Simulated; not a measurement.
## Pt: response to strain

Take Pt in the fcc (Cu type) structure (space group Fm-3m, No. 225; relaxed with 0.1 eV smearing) as the base.

```xyz
1
Lattice="0.0000 1.9709 1.9709 1.9709 0.0000 1.9709 1.9709 1.9709 0.0000" Properties=species:S:1:pos:R:3 pbc="T T T"
Pt     0.0000     0.0000     0.0000
```

Strains are applied to the cell and any free atomic positions relax.

Level of theory: r2SCAN (PAW; 500 eV plane waves; without spin-orbit coupling).

Candidates:
(a) isotropic strain −1.50 %
(b) isotropic strain −0.50 %
(c) isotropic strain −2.50 %

Notes on the quantities. energy relative to the base: free energy F.

Question: Order them by energy relative to the base, highest first.

Answer: (c) isotropic strain −2.50 % (+81 meV/atom), (a) isotropic strain −1.50 % (+28 meV/atom), (b) isotropic strain −0.50 % (+3.0 meV/atom)

No phonon test of stability was made. All final runs are without spin polarisation.
